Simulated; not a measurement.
Antifluorite K₂Te was calculated with PBEsol+SOC (plane waves, PAW).

Settings: plane-wave cutoff 520 eV, 8×8×8 k mesh, Fermi–Dirac smearing 0.01 eV, PAW data made under PBE.

Cell (relaxed at this level):

Space group Fm-3m (No. 225); a = b = c = 8.0940 Å, α = β = γ = 90.00°

| atom | site | symmetry | x | y | z |
|---|---|---|---|---|---|
| K | 8c | -43m | 0.2500 | 0.2500 | 0.2500 |
| Te | 4a | m-3m | 0.0000 | 0.0000 | 0.0000 |
(The calculation used a cell of 3 atoms; values per cell refer to that cell.)

Task: Give the computed bulk modulus, band gap, smallest direct gap on the k points sampled and pressure derivative B′ of the bulk modulus.

Result: 
- bulk modulus: 14.2 GPa
- band gap: 1.95 eV (indirect)
- smallest direct gap on the k points sampled: 2.02 eV
- pressure derivative B′ of the bulk modulus: 4.5

Note: the relaxation could not lower the start's symmetry, so the cell can be a saddle point above a distorted one.

Static lattice: no zero-point or thermal effects.

It cost roughly 5 core-minutes of CPU time.
